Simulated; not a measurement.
**SnBr2 in the fluorite structure (space group Fm-3m, No. 225; a hypothetical phase, not in the database extracts checked)**

```cif
data_Br8Sn4
_chemical_formula_sum 'Sn4 Br8'
_space_group_name_H-M_alt 'Fm-3m'
_space_group_IT_number 225
_space_group_name_Hall '-F 4 2 3'
_cell_length_a 7.17832
_cell_length_b 7.17832
_cell_length_c 7.17832
_cell_angle_alpha 90.000
_cell_angle_beta 90.000
_cell_angle_gamma 90.000
loop_
_atom_site_label
_atom_site_type_symbol
_atom_site_symmetry_multiplicity
_atom_site_Wyckoff_symbol
_atom_site_fract_x
_atom_site_fract_y
_atom_site_fract_z
_atom_site_occupancy
Sn1 Sn 4 a 0.00000 0.00000 0.00000 1
Br1 Br 8 c 0.25000 0.25000 0.25000 1
```
(The calculation used a cell of 3 atoms; values per cell refer to that cell.)

Level of theory: PBEsol (PAW; 420 eV plane waves; spin-orbit coupling left out). Γ-centred 8×8×8 mesh, Fermi–Dirac width 0.05 eV.

```json
{
  "volume_per_atom": "30.82 Å³",
  "density": "5.00 g/cm³",
  "band_gap": "2.00 eV, indirect, L → a point along ⟨100⟩, about 0.4 Å⁻¹ from Γ",
  "electron_mass": "1.0 mₑ along k, 0.29 mₑ across",
  "hole_mass": "1.3 mₑ along k, 0.85 mₑ across",
  "total_energy": "-3808.272 eV/atom (σ→0; compares only within this code and set-up)"
}
```

Masses are band curvatures over ±0.01 Å⁻¹ around the edge. Along k means along the line from Γ to the band edge. Stability against distortions was not tested.
